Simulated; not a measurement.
**Worked example: self-consistent single point of ZnCu3 (P-6m2, 4 atoms in the cell) in the unnamed code**

Method of the run: LDA (PW92), PAW files made with PBE (plane waves; the unnamed code).

The input file:

Unnamed-code input:
```yaml
# ZnCu3
crystal:
  lattice:
    - [2.56146000, 0.00000000, 0.00000000]
    - [-1.28073000, 2.21828900, 0.00000000]
    - [0.00000000, 0.00000000, 8.39759000]
  atoms:
    - { symbol: Zn, position_ang: [1.28073128, 0.73942893, 0.00000000] }
    - { symbol: Cu, position_ang: [1.28073128, 0.73942893, 4.19879500] }
    - { symbol: Cu, position_ang: [-0.00000128, 1.47886007, 2.13357569] }
    - { symbol: Cu, position_ang: [-0.00000128, 1.47886007, 6.26401431] }
kpoints:
  mp_grid: { grid: [12, 12, 3] }
hamiltonian:
  xc: lda
  pseudopotentials: { paw: { folder: ./paw }, kind: paw }
scf:
  occupations: { method: gaussian, width: 0.1 }
output:
  forces: true
  eigenvalues: true
  stress: true
```

The program printed (abridged):

```
WARN the atoms were moved onto the symmetric positions of the space group found under crystal.symmetry.tolerance 1.0e-5 (fractional …
WARN basis.ecutwfc = 420 eV, the default
WARN dft: RAYON_NUM_THREADS=1 ignored (pool sized by the plan → 1); use --threads N
Pseudopotentials: kind: paw
Pseudopotential: Zn, paw, valence charge 12
Pseudopotential: Cu, paw, valence charge 19
Crystal: 4 atoms, lattice volume = 47.716 Å³
Basis set: ecut = 420 eV, 947 PW (Γ)
Bands: 42, of which v1, the nominal top of the filled ones, is band 35 counted from 1 (34 counted from 0)
Symmetry: 12 space group operations
Space group: P-6m2 (ITA 187), of the structure as read, at distance tolerance 3.6e-5 Å
k-points: 38 of 432 (time reversal used)
PAW frozen core: Zn, regenerated for the run's functional, and the local potential with it
PAW frozen core: Cu, regenerated for the run's functional, and the local potential with it
Initial density: superposition of atomic densities (chi_scale 0.1, normalization cell, long waves kept (reshape's long-wave potential 0.54 eV rms))
Initial wavefunctions: pseudopotential atomic-orbital guess
Eigensolver: davidson
Functional: x = slater, c = lda
SCF iter   1: F=—  HF=-22919.315264 eV  |F-HF|=—  |Δ(HF+E_count)|=         —  Δρ=3.56e-1  dr2=5.29e1  ethr=3.10e-3  ⟨swp⟩=6.2  Hψ=6734  notcnv=0  defer=4
all-band conjugate gradients solve this SCF's bands
preconditioner: auto → Kerker (q_TF=auto, 2.901 Å⁻¹)
SCF iter   2: F=—  HF=-22914.698507 eV  |F-HF|=—  |Δ(HF+E_count)|=    4.62e0  Δρ=1.13e-1  dr2=1.01e1  ethr=3.10e-3  ⟨swp⟩=2.1  Hψ=3428  notcnv=0  defer=72
SCF iter   3: F=—  HF=-22913.715356 eV  |F-HF|=—  |Δ(HF+E_count)|=   9.83e-1  Δρ=5.26e-2  dr2=2.93e0  ethr=3.10e-3  ⟨swp⟩=2.0  Hψ=2090  notcnv=0  defer=76
SCF iter   4: F=—  HF=-22913.478467 eV  |F-HF|=—  |Δ(HF+E_count)|=   2.37e-1  Δρ=1.96e-2  dr2=7.40e-1  ethr=3.10e-3  ⟨swp⟩=2.0  Hψ=1794  notcnv=0  defer=76
SCF iter   5: F=—  HF=-22913.487332 eV  |F-HF|=—  |Δ(HF+E_count)|=   8.86e-3  Δρ=1.18e-2  dr2=1.91e-1  ethr=1.07e-3  ⟨swp⟩=2.1  Hψ=2094  notcnv=0  defer=74
SCF iter   6: F=—  HF=-22913.443966 eV  |F-HF|=—  |Δ(HF+E_count)|=   4.34e-2  Δρ=4.14e-3  dr2=1.06e-2  ethr=2.76e-4  ⟨swp⟩=2.1  Hψ=2298  notcnv=0  defer=74
SCF iter   7: F=—  HF=-22913.448976 eV  |F-HF|=—  |Δ(HF+E_count)|=   5.01e-3  Δρ=3.64e-3  dr2=1.33e-2  ethr=1.53e-5  ⟨swp⟩=2.0  Hψ=2749  notcnv=0  defer=74
SCF iter   8: F=—  HF=-22913.447882 eV  |F-HF|=—  |Δ(HF+E_count)|=   1.09e-3  Δρ=2.61e-3  dr2=1.86e-3  ethr=1.53e-5  ⟨swp⟩=2.0  Hψ=2377  notcnv=0  defer=74
SCF iter   9: F=—  HF=-22913.447030 eV  |F-HF|=—  |Δ(HF+E_count)|=   8.52e-4  Δρ=1.11e-3  dr2=6.14e-4  ethr=2.70e-6  ⟨swp⟩=2.1  Hψ=2050  notcnv=0  defer=73
SCF iter  10: F=—  HF=-22913.447048 eV  |F-HF|=—  |Δ(HF+E_count)|=   1.79e-5  Δρ=6.27e-4  dr2=2.56e-4  ethr=8.90e-7  ⟨swp⟩=1.0  Hψ=1741  notcnv=0  defer=73
SCF iter  11: F=—  HF=-22913.447023 eV  |F-HF|=—  |Δ(HF+E_count)|=   2.48e-5  Δρ=1.22e-4  dr2=6.50e-6  ethr=3.71e-7  ⟨swp⟩=1.2  Hψ=1553  notcnv=0  defer=73
SCF iter  12: F=—  HF=-22913.447033 eV  |F-HF|=—  |Δ(HF+E_count)|=   9.19e-6  Δρ=4.37e-5  dr2=6.68e-7  ethr=9.42e-9  ⟨swp⟩=2.0  Hψ=2126  notcnv=0  defer=73
SCF iter  13: F=—  HF=-22913.447032 eV  |F-HF|=—  |Δ(HF+E_count)|=   2.57e-7  Δρ=1.67e-5  dr2=9.51e-8  ethr=1.45e-10  ⟨swp⟩=8.7  Hψ=7986  notcnv=0
SCF iter  14: F=-22913.447032 eV  HF=-22913.447032 eV  |F-HF|=1.58e-8  |Δ(HF+E_count)|=   8.93e-9  Δρ=6.44e-6  dr2=2.26e-8  ethr=1.38e-10  ⟨swp⟩=3.7  Hψ=4555  notcnv=0
SCF 1 converged in 14 iterations: F = -22913.447032 eV  dr2 = 2.26e-8
SCF converged after 14 iterations
Free energy (F): -22913.447032 eV
Harris-Foulkes:  -22913.447032 eV  (|F-HF|=1.58e-8)
Internal energy: -22913.440232 eV  (E = F + TS)
E sigma→0 (E₀):  -22913.443632 eV
Entropy (-TS):   -0.006800 eV (-1.700 meV/atom)
Fermi energy:    15.406037 eV
--- Per-component energies (eV) ---
  E_band       = -1052.400458
  E_kinetic    = 938.728671
  E_local      = -16136.439855  (includes V_loc(G=0)·N_el)
  E_nonlocal   = 3497.191043
  E_hartree    = 6807.292622
  E_xc         = -286.337862
  E_vxc        = -321.984550  (∫ρ·V_xc dr)
  E_paw        = -7058.630454  (= ΣΔE_a)
  E_vpaw       = -2644.495793  (= ΣTr[D̂ρ^β])
  E_aug_tail   = 0.002139  (compensation charges beyond the density's cutoff)
  E_ewald      = -10678.152662
  E_core_change = 2.906126  (= ΣΔE_core)
  E_smearing   = -0.006800  (= −TS)
  E_closure    = -0.000000  (closes the sum)
  Σ components = -22913.447032   (vs F -22913.447032, Δ=0.00e0)
--- Forces (eV/Å), atoms counted from 1 ---
  atom   1  Zn     0.00000000    -0.00000000     0.00000000
  atom   2  Cu     0.00000000     0.00000000     0.00000000
  atom   3  Cu    -0.00000000    -0.00000000     0.07453614
  atom   4  Cu    -0.00000000     0.00000000    -0.07453614
  max |Σ_I F_I| component: 2.08e-17 eV/Å
--- Stress (GPa, compression-positive) ---
       -5.829996       0.000000       0.000000
        0.000000      -5.829996       0.000000
        0.000000       0.000000      -9.946695
  P = ⅓ Tr σ = -7.2022 GPa (-72.022 kbar)
  The stress holds the Pulay correction. Without it, at fixed plane waves, as pw.x and ABINIT print it: P = -7.2893 GPa
--- Band table (eV; the first three rows and the last of 38) ---
  k-point 0: bands = ["-96.5208", "-96.5206", "-96.3285", "-54.3631", "-54.3549", "-54.2821", "-54.2821", "-54.2819", "-54.2819", "-54.1487", "-54.0918", "-54.0918", "4.9134", "6.7164", "7.6373", "7.6373", "7.7258", "7.9353", "8.2326", "8.2326", [...]
  k-point 1: bands = ["-96.5208", "-96.5206", "-96.3285", "-54.3632", "-54.3548", "-54.2821", "-54.2821", "-54.2819", "-54.2819", "-54.1488", "-54.0918", "-54.0918", "5.0137", "6.4860", "7.1266", "7.6373", "7.6373", "8.2326", "8.2326", "9.1391", [...]
  k-point 2: bands = ["-96.5201", "-96.5200", "-96.3279", "-54.3620", "-54.3544", "-54.2876", "-54.2876", "-54.2835", "-54.2832", "-54.1483", "-54.0971", "-54.0931", "5.1363", "6.8498", "7.6032", "7.6956", "7.7520", "8.0462", "8.2207", "8.3524", [...]
  k-point 37: bands = ["-96.5099", "-96.5099", "-96.3179", "-54.3466", "-54.3438", "-54.3423", "-54.3400", "-54.3395", "-54.3392", "-54.1485", "-54.1468", "-54.1433", "7.5381", "7.5425", "7.5520", "7.6261", "7.9110", "11.2556", "11.2586", "11.4981", [...]
```

The run converged in 14 iterations.

The starting cell comes from a database of computed structures (which also holds hypothetical and non-ambient phases and stackings), without a prior relaxation at this level. Spin polarisation is off. With a pressure of about -7 GPa the cell is away from its equilibrium volume at this level. The unnamed code's pressure includes its estimate of the finite-basis (Pulay) stress.
